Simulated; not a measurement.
LiCl: response to strain

The parent structure is LiCl in the rock salt structure (space group Fm-3m, No. 225).

```
CELL_PARAMETERS angstrom
      0.00000     2.53210     2.53210
      2.53210     0.00000     2.53210
      2.53210     2.53210     0.00000
ATOMIC_POSITIONS crystal
  Li 0.00000 0.00000 0.00000
  Cl 0.50000 0.50000 0.50000
```

Cartesian axes are those of the cell as printed.

Strains are applied to the cell and any free atomic positions relax.

Calculations: PBEsol (plane waves to 420 eV, PAW, scalar-relativistic without spin-orbit coupling).

Notes on the quantities. energy relative to the base: free energy F; pressure: mean of the normal stresses, compression positive.

```tsv
change	energy relative to the base	band gap	pressure
base	0 meV/atom	6.35 eV	0.00 GPa
tensor shear ε_xy = +2.00 %	+2.1 meV/atom	6.21 eV	0.03 GPa
tensor shear ε_xy = +0.29 %	0.0 meV/atom	6.33 eV	0.00 GPa
tensor shear ε_xy = +0.57 %	+0.2 meV/atom	(withheld)	0.00 GPa
tensor shear ε_xy = +1.71 %	+1.5 meV/atom	6.23 eV	0.02 GPa
tensor shear ε_xy = +1.14 %	+0.7 meV/atom	6.27 eV	0.01 GPa
tensor shear ε_xy = +0.86 %	+0.4 meV/atom	6.29 eV	0.01 GPa
tensor shear ε_xy = +1.43 %	+1.1 meV/atom	6.25 eV	0.02 GPa
```

Problem. What belongs in the blanks?

Solution. 
- tensor shear ε_xy = +0.57 %, band gap: 6.31 eV

Stability against distortions was not tested.

The program is a code for electronic structure.
